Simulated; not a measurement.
## (ZnS)3/(CdS)11 wurtzite (0001) superlattice on CdS (ZnS held in this type, which need not be the stable form)

A (0001) superlattice of 3 layers of ZnS and 11 of CdS (both in the wurtzite type), in-plane lattice that of CdS; the cell holds Zn3S14Cd11 (ZnS held in this type, which need not be the stable form).

The numbers are results of PBE (plane waves to 420 eV, PAW), not measurements. No spin–orbit coupling; PBE gaps are too small against experiment. Its k-point mesh 9×9×1, Fermi–Dirac width 0.01 eV.

- period: 46.57 Å
- in-plane lattice vector: 4.196 Å
- strain of bulk ZnS held on this lattice, in plane and along the normal: +9.14 %, then -4.74 %
- PBE gap of the superlattice over the mesh and listed points off it: 1.13 eV

```
CELL_PARAMETERS angstrom
      4.19629     0.00000     0.00000
     -2.09815     3.63410     0.00000
      0.00000     0.00000    46.56573
ATOMIC_POSITIONS crystal
  Zn 0.33333 0.66667 0.99702
  S  0.33333 0.66667 0.04778
  Zn 0.66667 0.33333 0.06133
  S  0.66667 0.33333 0.11213
  Zn 0.33333 0.66667 0.12563
  S  0.33333 0.66667 0.17634
  Cd 0.66667 0.33333 0.19434
  S  0.66667 0.33333 0.24955
  Cd 0.33333 0.66667 0.26776
  S  0.33333 0.66667 0.32293
  Cd 0.66667 0.33333 0.34112
  S  0.66667 0.33333 0.39629
  Cd 0.33333 0.66667 0.41447
  S  0.33333 0.66667 0.46964
  Cd 0.66667 0.33333 0.48782
  S  0.66667 0.33333 0.54299
  Cd 0.33333 0.66667 0.56116
  S  0.33333 0.66667 0.61633
  Cd 0.66667 0.33333 0.63451
  S  0.66667 0.33333 0.68968
  Cd 0.33333 0.66667 0.70785
  S  0.33333 0.66667 0.76302
  Cd 0.66667 0.33333 0.78120
  S  0.66667 0.33333 0.83636
  Cd 0.33333 0.66667 0.85453
  S  0.33333 0.66667 0.90969
  Cd 0.66667 0.33333 0.92796
  S  0.66667 0.33333 0.98331
```
